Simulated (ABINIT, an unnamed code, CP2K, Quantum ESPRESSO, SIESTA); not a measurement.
# One structure in several programs: LaCuSeO (P4/nmm, 8 atoms in the cell)

Self-consistent single point.

```yaml
crystal:
  lattice:
    - [4.06951, 0.00000, 0.00000]
    - [0.00000, 4.06951, 0.00000]
    - [0.00000, 0.00000, 8.82454]
  atoms:
    - { symbol: La, position: [0.00000, 0.50000, 0.85998] }
    - { symbol: La, position: [0.50000, 0.00000, 0.14002] }
    - { symbol: Cu, position: [0.50000, 0.50000, 0.50000] }
    - { symbol: Cu, position: [0.00000, 0.00000, 0.50000] }
    - { symbol: Se, position: [0.00000, 0.50000, 0.33079] }
    - { symbol: Se, position: [0.50000, 0.00000, 0.66921] }
    - { symbol: O, position: [0.50000, 0.50000, 0.00000] }
    - { symbol: O, position: [0.00000, 0.00000, 0.00000] }
```

All programs got the same cell, k-point mesh and kind of occupations (some realise fixed ones as a very narrow smearing) (in the unnamed code's words: kpoints.mp_grid.grid = 5 5 3; scf.occupations.method = fixed); potentials, basis and cutoffs are each program's usual ones.

```json
[
 {"code": "SIESTA", "model": "GGA PBEsol, numerical atomic orbitals TZP, PseudoDojo PBEsol standard norm-conserving potentials (rewritten from UPF to PSML)", "pressure (GPa)": "0.32", "largest force (eV/Å)": "0.478", "gap on the mesh (eV)": "1.437", "k-points": "38", "cutoff": "grid 300 Ry"},
 {"code": "ABINIT", "model": "PBEsol, PAW (JTH v2.0 PBE PAW, files made for PBE)", "pressure (GPa)": "-3.78", "largest force (eV/Å)": "0.196", "gap on the mesh (eV)": "1.434", "k-points": "12", "cutoff": "30 Ha"},
 {"code": "unnamed code", "model": "PBEsol, default PAW files made with PBE", "pressure (GPa)": "-4.37", "largest force (eV/Å)": "0.214", "gap on the mesh (eV)": "1.432", "k-points": "12", "cutoff": "default"},
 {"code": "CP2K", "model": "PBEsol, GPW, DZVP-MOLOPT-SR-GTH basis, GTH-PBE potentials (GTH_POTENTIALS)", "pressure (GPa)": "-1.99", "largest force (eV/Å)": "0.049", "gap on the mesh (eV)": "1.389", "k-points": "38", "cutoff": "grid 600 Ry"},
 {"code": "Quantum ESPRESSO", "model": "PBEsol, GBRV 1.5 ultrasoft (PBESOL) pseudopotentials", "pressure (GPa)": "-4.19", "largest force (eV/Å)": "0.191", "gap on the mesh (eV)": "1.416", "k-points": "12", "cutoff": "50 Ry"}
]
```

Size of the force on each atom (eV/Å): Sizes of forces hide their directions.

| code | La1 | La2 | Cu3 | Cu4 | Se5 | Se6 | O7 | O8 |
|---|---|---|---|---|---|---|---|---|
| SIESTA | 0.478 | 0.478 | 0.000 | 0.000 | 0.216 | 0.216 | 0.000 | 0.000 |
| ABINIT | 0.069 | 0.069 | 0.000 | 0.000 | 0.196 | 0.196 | 0.000 | 0.000 |
| unnamed code | 0.191 | 0.191 | 0.000 | 0.000 | 0.214 | 0.214 | 0.000 | 0.000 |
| CP2K | 0.049 | 0.049 | 0.000 | 0.000 | 0.030 | 0.030 | 0.000 | 0.000 |
| Quantum ESPRESSO | 0.150 | 0.150 | 0.000 | 0.000 | 0.191 | 0.191 | 0.000 | 0.000 |

Gaps are read on the mesh.

The spread over the programs that give each value: pressure within 4.69 GPa; largest force within 0.429 eV/Å; gap on the mesh within 0.048 eV.

The starting cell comes from a database of computed structures (which also holds hypothetical and non-ambient phases and stackings), without a prior relaxation at this level. On the unnamed code's run: In the base run, with a pressure of about -4 GPa the cell is away from its equilibrium volume at this level.

Problem. Why do the programs differ, and what cannot be compared?

Solution. Differences of this kind can come from the potentials, where these differ, and from what each basis and cutoff leave unconverged. The valence holds different numbers of electrons (SIESTA 104, ABINIT 84, the unnamed code 104, CP2K 68, Quantum ESPRESSO 84). The zero of total energies and Fermi levels follows the potentials and each program's conventions, so they are not compared here. SIESTA and CP2K use small atom-centred bases, whose incompleteness enters pressures, forces and empty levels differently from a plane-wave cutoff. The unnamed code's pressure is given at a fixed set of plane waves, as the other plane-wave codes print theirs; with its correction for the finite basis it is -4.17 GPa. The programs reduce the same mesh by symmetry to different extents, which changes the work and not the result. In the pressure, SIESTA (by 4.51) and CP2K (by 2.20) lie more than 1 GPa from the median of the plane-wave programs. In the force vectors, SIESTA (by 0.628), ABINIT (by 0.082) and CP2K (by 0.199) lie more than 0.08 eV/Å from the median of the plane-wave programs.

Left out of this page: FLEUR (failed or unconverged).

Keys are those of the unnamed code.
